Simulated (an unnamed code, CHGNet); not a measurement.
How the equilibrium lattice constant a of Hg (R-3m, No. 166, 1 atom in the primitive cell; a is that of the hexagonal cell with 3 atoms) moves with the method

No measured value is used here.

```csv
level (code),value (Å)
CHGNet-r²SCAN,4.099
LDA (unnamed code),(withheld)
PBE (unnamed code),4.183
PBE+SOC (unnamed code),4.224
PBEsol (unnamed code),3.571
PBE-D3(BJ) (unnamed code),3.626
PBE-D4 (unnamed code),(withheld)
PBEsol-D3(BJ) (unnamed code),3.326
rVV10 (unnamed code),(withheld)
r²SCAN (unnamed code),3.945
HSE06 (unnamed code),(withheld)
PBE0 (unnamed code),3.662
```

Question: Some entries are withheld; supply them.

Answer: 
- LDA (unnamed code), value (Å): 3.512
- PBE-D4 (unnamed code), value (Å): 3.643
- rVV10 (unnamed code), value (Å): 4.154
- HSE06 (unnamed code), value (Å): 3.676

Density-functional levels without +SOC have no spin–orbit coupling. CHGNet-r²SCAN, LDA, PBE, PBE+SOC, PBEsol, PBE-D3(BJ), PBE-D4, PBEsol-D3(BJ), rVV10, r²SCAN, HSE06, PBE0: the relaxation could not lower the start's symmetry, so the cell can be a saddle point above a distorted one. The cell's shape was relaxed along with its volume, and much of the spread in a is a change of shape: PBE gives a = 4.18 Å with c = 5.86 Å, PBE-D3(BJ) a = 3.63 Å with c = 6.63 Å. So a alone does not rank the volumes. Cutoffs and k meshes differ between the levels. The unnamed code's density-functional and Hartree–Fock values are scalar-relativistic unless marked +SOC, with PAW data made under PBE.

Machine-learned potentials (CHGNet-r²SCAN) are trained on DFT data: a solid inside that data is no test of them.
